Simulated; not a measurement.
This concerns the surface energy of the GaAs(111) slab, the mean of its two faces. Reaction: 4 GaAs (zinc blende) → cell A.

Cell A: a slab of GaAs (zinc blende, F-43m) cut along (111), 8 atoms, hexagonal cell of 4.06 Å (14.3 Å²), symmetry P3m1 within 0.02 Å, 10.9 Å thick under 16 Å of vacuum, in-plane vectors held at the crystal's; planes from bottom to top: (As | Ga) × 4, its two faces unlike (dipole correction applied); all atoms within 0.5 Å of the crystal's sites, in a cell too small to show a reconstruction, which faces of such crystals often take at lower energy; spin state with PBE: run without spin, k-point mesh 9×9×1.
```yaml
crystal:
  lattice:
    - [4.06362, 0.00000, 0.00000]
    - [-2.03181, 3.51920, 0.00000]
    - [0.00000, 0.00000, 26.78328]
  atoms:
    - { symbol: As, position: [0.00000, 0.00000, 0.29506] }
    - { symbol: Ga, position: [0.33333, 0.66667, 0.32644] }
    - { symbol: As, position: [0.33333, 0.66667, 0.42293] }
    - { symbol: Ga, position: [0.66667, 0.33333, 0.45240] }
    - { symbol: As, position: [0.66667, 0.33333, 0.54827] }
    - { symbol: Ga, position: [0.00000, 0.00000, 0.57771] }
    - { symbol: As, position: [0.00000, 0.00000, 0.67467] }
    - { symbol: Ga, position: [0.33333, 0.66667, 0.70252] }
```

Reference: GaAs (zinc blende, F-43m), 2 atoms in the cell, the relaxed perfect crystal repeated, atoms not moved again, k-point mesh 9×9×9 on the run's own vectors.

Computed with an electronic-structure code (plane waves, PAW), its PAW set soft_1, cutoff 420 eV, 500 eV for r2SCAN. The structures are at rest with PBE, within the held lattices; other levels are single points on them. Neutral cells; Fermi-Dirac smearing of at most 0.05 eV in the solids, energies taken to zero width. The lattices are those relaxed with PBE, so at other levels the solids can be strained, which adds to the spread. A dispersion term (D3(BJ), or D4 for r2SCAN) was computed beside these levels and is taken off wherever the name lacks it. Space groups of crystals are read within 0.01 Å. Static lattices, no vibrational contributions. Cells are local rest points, mostly with their start's symmetry. Values are for these cell sizes.

Problem. Estimate the value that r2SCAN returns for this input.

Solution. 1.33 J/m², for 4 GaAs (zinc blende) → cell A.

Problem. What do the other levels give, and how wide is the spread?

Solution. 
```csv
Method,value (J/m²),less r2SCAN
PBE,1.09,-0.24
```

The levels shown span 0.24 J/m², from PBE (1.09) to r2SCAN (1.33).

The program is an electronic-structure code.
